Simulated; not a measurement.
ZnS under load (space group P6_3mc), the program with PBE with spin-orbit coupling, rigid bands. Condition of this run: biaxial stress in the c plane of -2 GPa (compression positive) (the target of the relaxation). Band gap 2.23 eV, N_c = 2.07e18 cm⁻³ and N_v = 4.18e19 cm⁻³ at 300 K, conductivity masses along y (a = (3.83, 0.00, 0.00) Å; b = (-1.92, 3.32, 0.00) Å; c = (0.00, 0.00, 6.16) Å) of 0.193 mₑ (electrons) and 1.30 mₑ (holes). Take k_BT = 0.02585 eV.

Find the intrinsic carrier density and the intrinsic Fermi level.

n_i = √(N_c N_v) exp(−E_g/2k_BT) = 9.30e18 × exp(−43.13) = 1.7e0 cm⁻³. The level lies (k_BT/2) ln(N_v/N_c) = 39 meV from mid-gap (positive towards the conduction band). Each 0.1 eV added to the gap lowers n_i by a factor of 6.9.

What thermal injection velocity √(2k_BT/πm) limits a ballistic channel along the direction named?

1.22e7 cm/s for electrons and 4.72e6 cm/s for holes, a ratio of √(m_h/m_e) = 2.60, for dilute carriers.

A film of it is 5 nm thick, with its normal along the direction named. Estimate the confinement energies in an infinite well.

ħ²π²/(2m t²) = 0.376 eV·nm²/(m/mₑ × t²) gives 77.9 meV for electrons and 11.6 meV for holes, so the gap would widen to about 2.32 eV. Finite barriers and nonparabolic bands lower this, and with several valleys or bands the heaviest mass along the normal sets the lowest level, not this average.

Rigid bands with the computed gap; masses take one relaxation time for all states. Geometry: cell and atoms relaxed with PBEsol.
